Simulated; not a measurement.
We consider LiAlO2 (R-3m, No. 166, 4 atoms in the cell; start mp-8001; another space group than a measured phase of this formula), described by HSE06 (PAW).

Run with plane-wave cutoff 500 eV, 8×8×8 k mesh, gaussian smearing 0.02 eV, scalar-relativistic PAW data made under PBE.

Cell (relaxed at this level):

```xyz
4
Lattice="1.3962 0.8061 4.7222 -1.3962 0.8061 4.7222 0.0000 -1.6121 4.7222" Properties=species:S:1:pos:R:3 pbc="T T T"
Li     0.0000     0.0000     0.0000
Al     0.0000     0.0000     7.0832
O      0.0000     0.0000     3.3768
O      0.0000     0.0000    10.7897
```

Question: Give the computed band gap.

Answer: 
- band gap: 8.51 eV (on the SCF k mesh)

Note: the relaxation could not lower the start's symmetry, so the cell can be a saddle point above a distorted one.

Computed values are for the static lattice.

A start named mp-… is a Materials Project structure, which need not be a measured phase.
